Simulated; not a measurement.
Take Mg$_{2}$Si (space group Fm-3m, No. 225) as the base.

```
Mg2Si
1.0
    0.00000     3.16894     3.16894
    3.16894     0.00000     3.16894
    3.16894     3.16894     0.00000
Si Mg
1 2
Cartesian
  0.00000   0.00000   0.00000
  1.58447   1.58447   1.58447
  4.75342   4.75342   4.75342
```

Cartesian axes are those of the cell as printed.

Method: Kohn–Sham DFT with the r2SCAN functional, run with PAW and 500 eV plane waves, without spin-orbit coupling.

Strains are applied to the cell and any free atomic positions relax; under stress the whole cell relaxes.

One change was made to it. Results:

The smallest direct gap falls by 0.71 eV, from 2.48 eV to 1.77 eV; the energy rises by 49 meV/atom; the band gap goes up by 0.11 eV to 0.56 eV.

Question: Which of these changes matches the shifts?
A) isotropic strain +3.99 %
B) uniaxial stress, 5 GPa tension along x
C) uniaxial strain ε_xx = +2.38 %
D) uniaxial strain ε_zz = +1.50 %
E) isotropic strain +5.93 %

Answer: A, isotropic strain +3.99 %. For comparison, the band gap in the other runs: uniaxial stress, 5 GPa tension along x gives 0.33 eV; uniaxial strain ε_xx = +2.38 % gives 0.40 eV; uniaxial strain ε_zz = +1.50 % gives 0.42 eV; isotropic strain +5.93 % gives 0.50 eV.

Stability under load was not tested beyond the relaxation.
